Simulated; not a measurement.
Troubleshooting the program: a failed run on the (001) slab of HfMg6Nb (cut from a parent of space group no. 38; 16 atoms in the cell). The aim is a self-consistent single point with DFT, PBE, plane waves, PAW files.

Cell that was meant: a = 5.1033 Å, b = 5.9546 Å, c = 26.4256 Å, α = 90.00°, β = 90.00°, γ = 90.00°.

Part of the input:

Input:
```yaml
  xc: pbe
  pseudopotentials: { paw: { folder: ./paw }, kind: paw }
scf:
  occupations: { method: fermi, width: 0.2 }
output:
  forces: true
  eigenvalues: true
```

Output, abridged:

```
Error: YAML parse error: error: line 29 column 26: unknown occupation method `fermi` (expected fermi_dirac | gaussian | methfessel_paxton | cold | fixed | tetrahedron | tetrahedron_uncorrected | explicit)
  --> <input>:29:26
   |
27 |   pseudopotentials: { paw: { folder: ./paw }, kind: paw }
28 | scf:
29 |   occupations: { method: fermi, width: 0.2 }
   |                          ^ unknown occupation method `fermi` (expected fermi_dirac | gaussian | methfessel_paxton | cold | fixed | tetrahedron | [...]
30 | output:
31 |   forces: true
   |
```

Q: Read the log: what does the program object to, and what is the fix?

A: The fault is a value that the program does not know. The key takes a closed list of words, and names differ between codes. To fix it, use one of the words that the key accepts. The program stopped before any SCF iteration.

The sound input it was made from differs as follows (other fixes are possible):
```diff
-  occupations: { method: fermi, width: 0.2 }
+  occupations: { method: cold, width: 0.2 }
```

With that input, the run converged in 12 iterations: free energy E − TS (on the zero of these files) -63624.8848 eV; Fermi level (on the code's own zero) 1.77 eV; pressure averaged over the cell with its vacuum -1.12 GPa; largest force (vector length) 0.754 eV/Å (DFT, PBE, plane waves, PAW files).

On the sound input: the starting cell comes from a database of computed structures (which also holds hypothetical and non-ambient phases and stackings), without a prior relaxation at this level. The slab is cut from that crystal, and its faces are unrelaxed. Its lattice was rescaled in the plane by a random factor within 2.5 % of one. Spin polarisation is off. The two faces of this cut differ, and no dipole correction was used.
